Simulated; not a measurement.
Starting geometry of a relaxation of a model of amorphous IGZO (In9Ga9Zn9O37), as a machine-learned potential (CHGNet) left it. It is a model cell: composition and starting density were chosen by hand, and all elements were melted together. Formal charges leave 2 holes over.

```
CELL_PARAMETERS angstrom
      9.31515     0.00000     0.00000
      0.00000     9.31515     0.00000
      0.00000     0.00000     9.31515
ATOMIC_POSITIONS crystal
  In 0.02702 0.44396 0.22655
  In 0.12196 0.50924 0.87521
  In 0.46908 0.70503 0.97872
  In 0.23899 0.87773 0.70307
  In 0.53652 0.70090 0.59104
  In 0.52425 0.40054 0.81782
  In 0.10204 0.12364 0.00399
  In 0.40296 0.38170 0.15011
  In 0.50761 0.10189 0.50784
  Ga 0.86597 0.90676 0.08797
  Ga 0.46957 0.05306 0.14367
  Ga 0.04647 0.79541 0.38923
  Ga 0.86077 0.94804 0.62898
  Ga 0.21256 0.19783 0.34603
  Ga 0.25582 0.50984 0.51729
  Ga 0.75275 0.27536 0.06665
  Ga 0.16608 0.76165 0.08443
  Ga 0.78578 0.71350 0.84555
  Zn 0.79854 0.26816 0.72505
  Zn 0.15076 0.20898 0.67039
  Zn 0.70056 0.85500 0.37276
  Zn 0.57562 0.01102 0.82275
  Zn 0.60404 0.42707 0.44053
  Zn 0.86452 0.21000 0.44627
  Zn 0.70858 0.59442 0.18566
  Zn 0.37618 0.77046 0.32150
  Zn 0.89658 0.57020 0.57254
  O  0.45518 0.47607 0.59714
  O  0.28712 0.15245 0.16280
  O  0.24885 0.40851 0.33205
  O  0.14680 0.41928 0.65790
  O  0.04539 0.87522 0.57493
  O  0.85783 0.10417 0.06204
  O  0.59877 0.63949 0.80019
  O  0.93520 0.60983 0.77614
  O  0.25442 0.71854 0.87154
  O  0.32787 0.40142 0.92768
  O  0.04874 0.33692 0.01302
  O  0.94312 0.14444 0.65385
  O  0.04068 0.59312 0.41632
  O  0.30521 0.70912 0.52087
  O  0.58447 0.64888 0.35887
  O  0.03722 0.60998 0.07389
  O  0.50709 0.94840 0.31118
  O  0.51000 0.27138 0.34856
  O  0.79890 0.40694 0.21367
  O  0.88492 0.84877 0.27937
  O  0.46719 0.91358 0.65328
  O  0.56055 0.21081 0.06737
  O  0.77746 0.91620 0.80990
  O  0.47604 0.93040 0.98746
  O  0.78652 0.39099 0.53879
  O  0.21757 0.07703 0.81379
  O  0.02061 0.22602 0.31706
  O  0.04836 0.90395 0.00471
  O  0.57648 0.19354 0.71595
  O  0.74439 0.36987 0.88819
  O  0.56149 0.51243 0.05835
  O  0.73739 0.04176 0.48654
  O  0.74303 0.75152 0.04210
  O  0.27627 0.12447 0.51288
  O  0.76629 0.75496 0.56166
  O  0.18672 0.86268 0.26866
  O  0.33150 0.65427 0.15082
```

Level of theory: PBE, scalar-relativistic without spin-orbit coupling (plane waves to 420 eV, PAW). Sampling: the zone centre alone; Fermi-Dirac width 0.02 eV; no spin polarisation. The cell may change its shape at fixed volume.

Neighbours within In-In 3.12 Å, In-Ga 2.90 Å, In-Zn 2.90 Å, In-O 2.74 Å, Ga-Ga 2.68 Å, Ga-Zn 2.68 Å, Ga-O 2.46 Å, Zn-Zn 2.68 Å, Zn-O 2.32 Å, O-O 1.58 Å count as bonded. Two cations that share two anions don't count as bonded, nor two that share one unless they lie closer than In-In 3.04 Å, In-Ga 2.82 Å, In-Zn 2.82 Å, Ga-Ga 2.61 Å, Ga-Zn 2.61 Å, Zn-Zn 2.61 Å.

**Question.** What does the relaxation do?

**Answer.** The energy falls by 44 meV/atom in 39 steps, and the largest force component goes from 0.33 to 0.029 eV/Å. Self-consistency was reached. Stress components of up to 1.2 GPa stay. Mean coordination at one set of cut-offs (metal atoms count anions alone where O, N, F or Cl are present): In 5.89 to 5.78, Ga 4.33 to 4.33, Zn 4.22 to 4.00, O 3.51 to 3.49. A later run seeded with moments lost them.

**Question.** Which 12 atoms move most, and how (Å, apart from the cell's own change and a common shift)?

**Answer.** 
```json
[
 {"atom": "O64", "dx": "0.06", "dy": "1.58", "dz": "-0.26"},
 {"atom": "O58", "dx": "-0.35", "dy": "0.37", "dz": "1.02"},
 {"atom": "Ga18", "dx": "0.00", "dy": "-1.05", "dz": "0.28"},
 {"atom": "O51", "dx": "0.97", "dy": "-0.16", "dz": "0.27"},
 {"atom": "Ga14", "dx": "-0.27", "dy": "-0.93", "dz": "-0.19"},
 {"atom": "Zn25", "dx": "0.80", "dy": "0.03", "dz": "0.47"},
 {"atom": "O40", "dx": "-0.67", "dy": "0.18", "dz": "-0.38"},
 {"atom": "In7", "dx": "-0.43", "dy": "0.01", "dz": "-0.59"},
 {"atom": "O60", "dx": "0.43", "dy": "-0.56", "dz": "0.03"},
 {"atom": "O37", "dx": "0.33", "dy": "0.53", "dz": "0.28"},
 {"atom": "O42", "dx": "0.14", "dy": "-0.39", "dz": "-0.53"},
 {"atom": "Ga10", "dx": "-0.40", "dy": "-0.09", "dz": "-0.49"}
]
```
